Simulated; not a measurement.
# A computed series for CdTe: response to strain

The parent structure is CdTe in the rock salt structure (space group Fm-3m, No. 225; a = 6.024 Å; a model cell; relaxed with 0.1 eV smearing). Axes: x, y, z lie along the cube axes.

Strains are applied to the cell and any free atomic positions relax; under stress the whole cell relaxes.

Calculations: unnamed code, PBE-D3(BJ), PAW, cutoff 420 eV, no SOC.

Candidates:
(a) isotropic strain +4.98 %
(b) isotropic strain −0.97 %
(c) uniaxial stress, 0.5 GPa compression along z
(d) uniaxial stress, 5 GPa compression along x

Notes on the quantities. energy relative to the base: free energy F.

### Question
Order them by energy relative to the base, lowest first.

### Answer
(c) uniaxial stress, 0.5 GPa compression along z (+0.2 meV/atom), (b) isotropic strain −0.97 % (+4.1 meV/atom), (d) uniaxial stress, 5 GPa compression along x (+17 meV/atom), (a) isotropic strain +4.98 % (+85 meV/atom)

Stability under load was not tested beyond the relaxation. The base started in Pnma and relaxed to Fm-3m at this level. The final runs are not spin-polarised. This is not the structure that CdTe has at room temperature and ambient pressure.
